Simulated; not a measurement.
A computed series for SrTiO3: point defects

Consider a 15-atom supercell of SrTiO3 in the cubic perovskite structure (space group Pm-3m, No. 221) at its relaxed geometry.

```
CELL_PARAMETERS angstrom
      3.89108    -3.89108    -3.89108
      0.00000     3.89108    -3.89108
      3.89108     0.00000     3.89108
ATOMIC_POSITIONS crystal
  Sr 0.00000 0.00000 0.00000
  Sr 0.66667 0.66667 0.33333
  Sr 0.33333 0.33333 0.66667
  Ti 0.83333 0.33333 0.66667
  Ti 0.50000 0.00000 0.00000
  Ti 0.16667 0.66667 0.33333
  O  0.66667 0.16667 0.33333
  O  0.33333 0.83333 0.66667
  O  0.00000 0.50000 0.00000
  O  0.00000 0.50000 0.50000
  O  0.66667 0.16667 0.83333
  O  0.33333 0.83333 0.16667
  O  0.00000 0.00000 0.50000
  O  0.66667 0.66667 0.83333
  O  0.33333 0.33333 0.16667
```

One neutral defect a cell, atoms relaxed at fixed cell.

Computed with PBEsol, PAW, 420 eV (without spin-orbit coupling).

```json
[
 {"case": "perfect supercell", "pressure": "0.0 GPa", "largest displacement of a host atom from its site in the perfect cell": "–"},
 {"case": "Sr on a O site (antisite)", "pressure": "20.9 GPa", "largest displacement of a host atom from its site in the perfect cell": "1.24 Å"},
 {"case": "Ti interstitial (started 1.95 Å from the nearest host atom)", "pressure": "…", "largest displacement of a host atom from its site in the perfect cell": "0.62 Å"},
 {"case": "Y on a Sr site", "pressure": "-0.3 GPa", "largest displacement of a host atom from its site in the perfect cell": "…"}
]
```

**Question.** Complete the table.

**Answer.** 
- Ti interstitial (started 1.95 Å from the nearest host atom), pressure: 18.2 GPa
- Y on a Sr site, largest displacement of a host atom from its site in the perfect cell: 0.37 Å

Other magnetic orders, which the real material may have, were not ruled out. The cell is small, so the values are those of an ordered compound at a high defect concentration; dilute-limit values will differ. A case with no gap was solved on a k-mesh chosen for an insulator, which is coarse for it. Starting moments died away, wholly or in part, for Sr on a O site (antisite) and Y on a Sr site; another magnetic solution may exist. No Hubbard U is applied, and correlation can decide whether such a compound is a metal. Spin-polarised in the final run: Sr on a O site (antisite), Ti interstitial (started 1.95 Å from the nearest host atom) and Y on a Sr site; the other runs are not. Many cubic perovskites are stable only at high temperature; tilts and polar distortions were not tested.
